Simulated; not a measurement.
Step 2 of the relaxation of Y on the Zr site + Y on the Zr site + O vacancy in monoclinic ZrO2, charge 0: positions (Å) and forces (eV/Å). Level of theory: PBE, PAW (plane waves to 420 eV). 2×2×2 shifted k-points, no spin polarisation. The relaxation began from host sites, with small random moves.

```
95
Lattice="10.3787 0.0000 -0.0063 0.0000 10.4835 0.0000 -1.8006 0.0000 10.6059" Properties=species:S:1:pos:R:3:forces:R:3 pbc="T T T"
Y      1.3299     0.1384     1.1076    0.0301   -0.3887   -0.6209
Y      0.8629     2.4653     3.9054   -0.1106    0.0592   -0.1403
Zr     3.5127     2.8486     1.5475   -0.1728   -0.0365   -0.2945
Zr     3.0496     5.0123     4.1852    0.3092    0.3638    0.2139
O     -0.4597     0.8436     4.4813    0.2925   -0.0712   -0.0179
O      1.5102     3.9413     5.2679    0.1524    0.4334    0.2390
O      1.9585     4.0031     2.5175   -0.0582   -0.0384   -0.0657
O      2.3658     1.2722     2.7549   -0.1216    0.1703   -0.0053
O      2.8721     1.4037     0.0890    0.3747   -0.0394   -0.2561
O      4.2859     3.5320     3.4387   -0.0181    0.0130    0.2202
O      4.7337     4.3343     0.7933   -0.0452   -0.0371   -0.0536
Zr     0.3426     0.2171     6.4129    0.0014   -0.0296   -0.0910
Zr    -0.0907     2.3871     9.0701   -0.0550    0.0402    0.0414
Zr     2.6021     2.8492     6.8462    0.0617   -0.0488    0.2822
Zr     2.1439     5.0129     9.4963   -0.1279   -0.1278   -0.0234
O     -1.3645     0.9460     9.7794    0.0102    0.3742    0.2633
O     -0.8724     1.7111     7.1501    0.0140    0.0437   -0.1173
O      0.5492     3.9118    10.4958    0.0705    0.0392   -0.0998
O      1.0143     3.9696     7.8348   -0.0339   -0.0391    0.1992
O      1.4726     1.2687     8.0819    0.0332   -0.0727    0.0592
O      1.9780     1.2885     5.5004    0.0292    0.0781    0.1501
O      3.3754     3.5331     8.7464    0.0250   -0.0024    0.0343
O      3.8238     4.3309     6.0941    0.3710    0.0062    0.0232
Zr     1.2500     5.4741     1.1160   -0.0189   -0.0253    0.1195
Zr     0.8061     7.6305     3.7684   -0.1055    0.0974   -0.0823
Zr     3.4939     8.0853     1.5349    0.3043   -0.3933    0.2541
Zr     3.0636    10.2543     4.1773   -0.3248   -0.0937    0.1555
O     -0.4242     6.1515     4.5115   -0.0742   -0.1221    0.0273
O      0.0200     6.9549     1.8527    0.0545   -0.0815   -0.0874
O      1.4607     9.1158     5.1690    0.0710    0.1689    0.0775
O      1.9689     9.1231     2.5578   -0.0346   -0.1289    0.3117
O      2.3773     6.5168     2.7882    0.0671   -0.1149   -0.0819
O      2.8203     6.5846     0.1268    0.0251   -0.0400    0.0770
O      4.2779     8.7770     3.4559    0.3244   -0.0920   -0.0955
O      4.7214     9.5691     0.7928   -0.1562    0.0549    0.0142
Zr     0.3424     5.4803     6.4320    0.1337   -0.0903    0.0460
Zr    -0.1073     7.6388     9.0663   -0.0639   -0.3904   -0.2558
Zr     2.5988     8.0935     6.8325    0.0520    0.0019   -0.0381
Zr     2.1473    10.2561     9.4912    0.1566    0.2257   -0.3551
O     -1.3350     6.1402     9.8132   -0.0002    0.0545    0.0151
O     -0.8826     6.9490     7.1567   -0.0053    0.0804    0.1070
O      0.6061     9.0973    10.4406    0.0181    0.1594    0.2487
O      1.0135     9.1992     7.8205   -0.0388    0.0349    0.0044
O      1.4794     6.5118     8.0901   -0.0571    0.0995   -0.0263
O      1.9267     6.5783     5.4351    0.0505    0.1297    0.0072
O      3.3684     8.7755     8.7422    0.0134    0.0217    0.0164
O      3.8247     9.5713     6.0897    0.0032   -0.0641    0.0331
Zr     6.4169     0.2083     1.0959    0.3337    0.1048    0.1429
Zr     5.9762     2.3913     3.7784    0.0536   -0.1999    0.0757
Zr     8.5083     2.9318     1.5250   -0.3105    0.4380    0.1748
Zr     8.2453     5.0187     4.1903    0.2462   -0.1005    0.0592
O      4.7707     0.9118     4.5029   -0.0003    0.0204   -0.0280
O      5.2315     1.7055     1.8633    0.0795    0.0076    0.0041
O      6.6555     3.8988     5.1645    0.0026   -0.0130   -0.0058
O      7.0687     3.9848     2.5196   -0.2916    0.0807   -0.3186
O      7.6209     1.3236     2.7547   -0.0237   -0.1351   -0.0189
O      8.0557     1.3597     0.1387   -0.0900    0.2288    0.0632
O      9.4192     3.5230     3.3794   -0.5243   -0.1678   -0.7208
O      9.9092     4.2798     0.8356   -0.0846   -0.4929   -0.2151
Zr     5.5377     0.2228     6.4126    0.0019   -0.0657    0.0110
Zr     5.0801     2.3892     9.0468   -0.0502   -0.1859   -0.1294
Zr     7.7889     2.8463     6.8390    0.1106   -0.0244    0.0585
Zr     7.3403     5.0131     9.4783    0.2496    0.0043    0.0099
O      3.8724     0.9075     9.8123    0.1434    0.0324   -0.0787
O      4.3220     1.7040     7.1552   -0.0021    0.0900    0.0761
O      5.7344     3.9015    10.4719   -0.1113    0.1229    0.1988
O      6.2055     3.9688     7.8223   -0.0201   -0.0274    0.0755
O      6.6622     1.2803     8.0716   -0.0039   -0.0532    0.0145
O      7.1220     1.3545     5.4204   -0.0979   -0.0824    0.0605
O      8.5625     3.5396     8.7577   -0.1437    0.0717   -0.1413
O      9.0054     4.3291     6.0966    0.0960   -0.0060   -0.1118
Zr     6.4230     5.4914     1.0979   -0.3750    0.5066   -0.0220
Zr     5.9885     7.6371     3.7643   -0.1138    0.0428    0.0798
Zr     8.6789     8.0976     1.5363    0.1242    0.1727   -0.1125
Zr     8.2498    10.2529     4.1938   -0.0785    0.0270   -0.0698
O      4.7672     6.1580     4.5029   -0.0651   -0.0681   -0.0054
O      5.2148     6.9597     1.8576    0.0089   -0.0496   -0.0759
O      6.6424     9.1315     5.1769    0.0745   -0.0074    0.0438
O      7.0893     9.2286     2.5091   -0.0121   -0.0866    0.1243
O      7.5598     6.5082     2.7790    0.0270    0.0010   -0.0023
O      8.0161     6.5828     0.1233   -0.0123   -0.0653   -0.0252
O      9.4515     8.7814     3.4110    0.1477   -0.2391    0.2197
O      9.8329     9.6110     0.7969   -0.3789   -0.0851    0.1008
Zr     5.5314     5.4735     6.4123   -0.1122   -0.0505   -0.0455
Zr     5.0807     7.6361     9.0603    0.0299    0.0903   -0.0042
Zr     7.7854     8.0918     6.8345   -0.0549   -0.0442   -0.0107
Zr     7.3416    10.2558     9.4887    0.0460    0.0118    0.0775
O      3.8553     6.1560     9.8024    0.0336    0.0243    0.0644
O      4.3101     6.9489     7.1574    0.0202    0.0203    0.0010
O      5.7434     9.1391    10.4731   -0.2810   -0.0833   -0.1677
O      6.1972     9.2029     7.8231    0.0364    0.0307   -0.0129
O      6.6659     6.5102     8.0826    0.0156   -0.0005    0.0120
O      7.1179     6.5789     5.4341    0.0641    0.0794   -0.0423
O      8.5538     8.7616     8.7419    0.0505    0.0881    0.1470
O      9.0106     9.5602     6.0993   -0.1791   -0.1477    0.0374
```

The cell's energy here lies 0.46 eV above the relaxed end, reached after 6 steps.
